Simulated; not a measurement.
We consider fluorite CoSi₂, described by PBEsol (PAW).

Run with plane-wave cutoff 520 eV, 22×22×22 k mesh, Fermi–Dirac smearing of width 0.068 eV, no spin polarisation, scalar-relativistic PAW data made under PBE.

Computed at the level's own relaxed cell.

```
CoSi2
1.0
    0.00000     2.65616     2.65616
    2.65616     0.00000     2.65616
    2.65616     2.65616     0.00000
Co Si
1 2
Cartesian
  0.00000   0.00000   0.00000
  1.32808   1.32808   1.32808
  3.98424   3.98424   3.98424
```

Task: Give the elastic tensor (Voigt notation, GPa, ions relaxed, in the Cartesian axes of the cell as printed).

Result: 
```
  262.7   160.2   160.2     0.0     0.0     0.0
  160.2   262.7   160.2     0.0     0.0     0.0
  160.2   160.2   262.7     0.0     0.0     0.0
    0.0     0.0     0.0    96.1     0.0     0.0
    0.0     0.0     0.0     0.0    96.1     0.0
    0.0     0.0     0.0     0.0     0.0    96.1
```

The program is an electronic-structure code.
